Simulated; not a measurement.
Start from BaTe in the rock salt structure (space group Fm-3m, No. 225; a = 7.0644 Å). Axes: x, y, z lie along the cube axes.

All numbers come from PBE/PAW, no spin-orbit coupling.

Base values:

| Item | Value |
|---|---|
| Pressure | 0.00 GPa |
| Valence-band top at Γ | 0.00, 0.00, 0.00 eV |
| Shortest interatomic distance | 6.675 bohr |
| Band gap | 1.66 eV |

Now apply this change: the cell is stretched by 2.50 % along z with no lateral relaxation; the atoms relax in the strained cell.

What does the calculation give for the pressure after the change?

The pressure (mean of the normal stresses, compression positive) goes from zero to -0.62 GPa.

How does this affect the valence-band top at Γ?

The valence-band top at Γ (three highest levels, from the VBM) changes from 0.00, 0.00, 0.00 eV to 0.00, 0.00, -0.04 eV.

What does the calculation give for the shortest interatomic distance after the change?

The shortest interatomic distance stays 6.675 bohr.

What does the calculation give for the band gap after the change?

The band gap increases by 0.029 eV, from 1.66 eV to 1.68 eV.

With Te present, leaving out spin-orbit coupling can change the band edges. No phonon test of stability was made.
